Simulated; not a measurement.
The structure below was relaxed with PBEsol (PAW, no SOC).

Space group P6₃mc (No. 186); a = b = 4.087 Å, c = 5.395 Å, α = β = 90.00°, γ = 120.00°

```csv
atom,site,symmetry,x,y,z
Sn,2b,3m.,0.6667,0.3333,0.4838
O,2b,3m.,0.3333,0.6667,0.3910
```

Write out a cell with all atoms.


```
SnO
1.0
    4.08699     0.00000     0.00000
   -2.04349     3.53944     0.00000
    0.00000     0.00000     5.39540
Sn O
2 2
Direct
  0.33333   0.66667   0.98382
  0.66667   0.33333   0.48382
  0.33333   0.66667   0.39098
  0.66667   0.33333   0.89098
```
This is the conventional cell.

Stability against distortions was not tested. The cell was made from ZnO by this change: Zn → Sn; the result is a hypothetical phase, not in the database extracts checked. SnO changed shape or symmetry markedly on relaxing and may have left the parent's structure type.
